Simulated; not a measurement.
Functionals compared on the (110) surface of zinc-blende CdS (a metastable polymorph) in its 1x1 cell (cut with top plane Cd + S, bottom plane Cd + S), outermost plane spacing 2.10 Å in the ideal cut, in the program (plane waves, PAW). The structure was relaxed with PBE; the other rows are single points on it, each with its references at the same level. Cutoff 420 eV (500 eV for r2SCAN). Ionisation potential less electron affinity is the bulk band gap; PBE's edges come from a band calculation, the others move with the bulk's levels on the slab's mesh. HSE06 used the coarser mesh 4x3x1.

Set-up: 14 atoms, Cd7S7, 12.6 Å thick at the start; mesh 6x5x1; 0.025 eV smearing; dipole correction on; all atoms relaxed; held to the start's symmetry, so lower structures may exist; no spin, no spin-orbit, no U. These notes are the PBE run's.

```
functional  surface energy (J/m²)  ionisation potential (eV)  electron affinity (eV)   rough cost of the single point
----------  ---------------------  -------------------------  ----------------------  -------------------------------
PBE                          0.35                       6.04                    5.00                                –
LDA                          0.50                       6.22                    5.46     very roughly 80 core-seconds
PBEsol                       0.42                       6.04                    5.14     very roughly 70 core-seconds
RPBE                         0.27                       5.98                    4.75     very roughly 80 core-seconds
r2SCAN                       0.46                       6.34                    4.85  around 2.1 core-minutes (rough)
HSE06                  (withheld)                 (withheld)              (withheld)   around 22 core-minutes (rough)
```

Fill in the missing entries.


- HSE06, surface energy (J/m²): 0.40
- HSE06, ionisation potential (eV): 6.70
- HSE06, electron affinity (eV): 4.65

The program is a first-principles code.
